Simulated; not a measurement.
Consider ZnSnP₂ in the chalcopyrite structure (space group I-42d, No. 122; a = 5.6503 Å, c = 11.3254 Å).

One thing is altered: hydrostatic tension (pressure −2 GPa).

Levels (PAW): r2SCAN (500 eV, no spin-orbit coupling); HSE06 (420 eV, spin-orbit coupling left out).

The geometry is relaxed with r2SCAN.

| Item | Result |
|---|---|
| r2SCAN band gap | 1.10 eV |

**Question.** How does going to HSE06 change the band gap?

**Answer.** The band gap increases by 0.42 eV to 1.52 eV.

Single points use the geometry relaxed with r2SCAN. Their cutoffs differ, which shifts pressures a little. Load acts through the strain it causes; cell and atoms are relaxed under it. Stability against distortions was not tested.
